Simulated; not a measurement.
Abridged output:

```
Pseudopotential: As, paw, valence charge 15
Crystal: 4 atoms, lattice volume = 90.866 Å³
Basis set: ecut = 420 eV, 1755 PW (Γ), exchange–correlation on 50×50×108 points (8 copies of the dense FFT grid, shifted against one another)
Bands: 35, of which v1, the nominal top of the filled ones, is band 30 counted from 1 (29 counted from 0)
Symmetry: 12 space group operations
k-points: 108 of 1350 (time reversal used)
Functional: x = pbe(κ = 0.804, μ = 0.2195149727645171), c = pbe(β = 0.06672455060314922)
SCF iter   1: F=—  HF=-19426.091697 eV  |F-HF|=—  |Δ(HF+E_count)|=         —  Δρ=2.49e-2  dr2=3.97e-1  ethr=3.10e-3  ⟨swp⟩=6.1  Hψ=14096  notcnv=0
SCF iter   2: F=—  HF=-19426.075108 eV  |F-HF|=—  |Δ(HF+E_count)|=   1.66e-2  Δρ=1.61e-2  dr2=1.87e-1  ethr=6.62e-4  ⟨swp⟩=2.0  Hψ=4953  notcnv=0  defer=6
SCF 1 converged in 12 iterations: F = -19426.058165 eV  dr2 = 1.03e-10
SCF converged after 12 iterations
Free energy (F): -19426.058165 eV
Internal energy: -19426.052655 eV  (E = F + TS)
E sigma→0 (E₀):  -19426.055410 eV
Entropy (-TS):   -0.005510 eV (-1.377 meV/atom)
Fermi energy:    9.627694 eV
  E_disp       = -1.575863  (pairwise vdW)
--- Forces (eV/Å), atoms counted from 1 ---
  atom   1  As    -0.00000000     0.00000000     0.00063149
  atom   2  As    -0.00000000    -0.00000000    -0.00063162
  atom   3  As     0.00000000     0.00000000     0.00063149
  atom   4  As     0.00000000     0.00000000    -0.00063162
--- Stress (GPa, compression-positive) ---
        0.005176       0.000000       0.000000
        0.000000       0.005176      -0.000000
       -0.000000      -0.000000       0.006359
  P = ⅓ Tr σ = 0.0056 GPa (0.056 kbar)
```

Q: What was computed, and what are the main results?

A: As, 4 atoms in the cell, with PBE-D3(BJ) (plane waves to 420 eV, PAW, spin-orbit coupling left out), earlier PAW set. The last SCF converged to F = -19426.058165 eV, or -4856.5145 eV per atom, at a pressure of 0.01 GPa. The total energy compares only with runs of the same code, potentials and settings.

Stability against distortions was not tested. The cell was made from As in the A7 type structure (space group R-3m, No. 166; layered) by this change: the layers are restacked (two layers a cell, second turned by 180° and not shifted, start P6_3mc; a/√3 is a third of the long diagonal of a hexagonal layer's cell, and shifts in brackets are in units of the in-plane vectors) and relaxed.
